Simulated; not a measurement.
**HfC, response to strain**

Take HfC in the rock salt structure (space group Fm-3m, No. 225; a = 4.651 Å; relaxed with 0.1 eV smearing) as the base. Axes: x, y, z lie along the cube axes.

Strains are applied to the cell and any free atomic positions relax.

All numbers come from PBE, spin-orbit coupling left out.

Candidates:
(a) uniaxial strain ε_zz = −1.00 %
(b) uniaxial strain ε_zz = +0.50 %
(c) uniaxial strain ε_zz = +3.00 %

Notes on the quantities. energy relative to the base: free energy F.

Q: Order them by energy relative to the base, lowest first.

A: (b) uniaxial strain ε_zz = +0.50 % (+0.5 meV/atom), (a) uniaxial strain ε_zz = −1.00 % (+2.0 meV/atom), (c) uniaxial strain ε_zz = +3.00 % (+16 meV/atom)

Whether these cells are dynamically stable was not tested. The final runs are not spin-polarised.
